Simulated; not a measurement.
The reference is MoTe₂ in the 2H-MoS2 type structure (space group P6_3/mmc, No. 194; a = 3.497 Å, c = 13.697 Å; layered, stacked along the Cartesian z axis).

All numbers come from PBE-D3(BJ) (PAW, no SOC), earlier PAW set.

Before the change:

The c/a ratio comes out as 3.917.

It is then changed as follows: cell and atoms relaxed at a pressure of 0.3 GPa.

Q: How does this affect the c/a ratio?

A: The c/a ratio drops by 0.008 (3.917 → 3.909).

Spin-orbit coupling, missing from the scalar runs, can matter with Te. Load acts through the strain it causes; cell and atoms are relaxed under it. No phonon test of stability was made. The program warned that a D3 coordination switch lies within reach, so dispersion energies are less smooth here.
